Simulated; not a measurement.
## A computed series for Mg2Sn: response to strain

Start from Mg$_{2}$Sn (space group Fm-3m, No. 225; a = 6.747 Å; relaxed with 0.1 eV smearing). Axes: x, y, z lie along the cube axes.

Strains are applied to the cell and any free atomic positions relax.

All numbers come from PBEsol (plane waves to 420 eV, PAW, no SOC).

Candidates:
(a) uniaxial strain ε_zz = −2.00 %
(b) uniaxial strain ε_zz = −3.00 %
(c) uniaxial strain ε_zz = −0.50 %
(d) uniaxial strain ε_zz = +2.50 %

Notes on the quantities. energy relative to the base: free energy F.

Task: Order them by energy relative to the base, highest first.

Result: (b) uniaxial strain ε_zz = −3.00 % (+5.6 meV/atom), (d) uniaxial strain ε_zz = +2.50 % (+3.6 meV/atom), (a) uniaxial strain ε_zz = −2.00 % (+2.5 meV/atom), (c) uniaxial strain ε_zz = −0.50 % (+0.1 meV/atom)

Stability against distortions was not tested.

The program is a code for electronic structure.
